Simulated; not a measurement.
# H on the 1x1 (100) surface of LaB6 (cut with top plane La), one in a 1x1 cell, started at the site 'top B'

The numbers are results of PBE (plane waves to 420 eV, PAW), not measurements.

Set-up: 16 atoms, 7.7 Å thick at the start under the adsorbate (thin: gaps and levels are the slab's own); mesh 8x8x1; 0.1 eV smearing; dipole correction on; 7 atoms held, the rest relaxed; symmetry of the start imposed; no spin, no spin-orbit, no U, no dispersion correction. At the end it is bonded to one B atom, directly below it. In PBE it is, or lies within 0.03 eV of, the lowest of the starts that converged.

```json
{
 "adsorption energy against ½ H2(g)": "-0.38 eV",
 "work_function_of_the_top_face": "2.63 eV",
 "change_of_the_work_function": "0.44 eV",
 "change_of_the_step_from_the_bottom_to_the_top_vacuum_level_against_the_clean_slab": "0.41 eV",
 "energy_released_by_relaxation": "0.099 eV",
 "height of the binding atom over the mean of the host atoms within 0.3 Å of the top one": "0.776 Å",
 "nearest_host_atoms_of_the_binding_atom": "B at 1.24 Å, B at 2.79 Å, B at 2.79 Å",
 "largest_move_of_a_host_atom": "0.08 Å",
 "cost": "about 2.5 core-minutes (a rough figure)"
}
```

A negative adsorption energy means that the adsorbate is more stable on the surface than in its reference.
